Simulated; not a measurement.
Cl on the 1x1 (100) surface of Ti3AlC (cut with top plane C + 2 Ti), one in a 1x1 cell, energies for each (17.5 Å²). Energies are against ½ Cl2(g), without zero-point or thermal terms; each row is named by its start.

Host crystal: Ti3AlC, a metal or without a clear band gap (PBE).

The numbers are results of PBE (plane waves to 420 eV, PAW), not measurements.

Slab: 14 atoms, 8.7 Å thick at the start under the adsorbate (thin: gaps and levels are the slab's own); k 8x8x1, smearing 0.1 eV, dipole-corrected; 5 atoms held, the rest relaxed; each run with such symmetry as its start has; no spin, no spin-orbit, no U, no dispersion correction.

A negative adsorption energy means that the adsorbate is more stable on the surface than in its reference. Starts that drift may end in the same place. Heights count from the host atoms within 0.3 Å of the top one.

```
starting site                              E_ads (eV)  height (Å)  nearest host atom (Å)  bonded to  Δ work function (eV)  lateral drift (Å)
-----------------------------------------  ----------  ----------  ---------------------  ---------  --------------------  -----------------
top C                                           -0.32        1.93                 C 1.93          C                  0.74                0.0
top Ti                                          -2.22        2.38                Ti 2.24         Ti                  1.11                0.0
hollow Ti-Ti-Ti-Ti over Al at depth 2.2 Å       -2.98        1.69                Ti 2.66       4 Ti                 -0.50                0.0
hollow C-Ti-Ti                                  -2.98        1.69                Ti 2.65       4 Ti                 -0.50                1.5
```
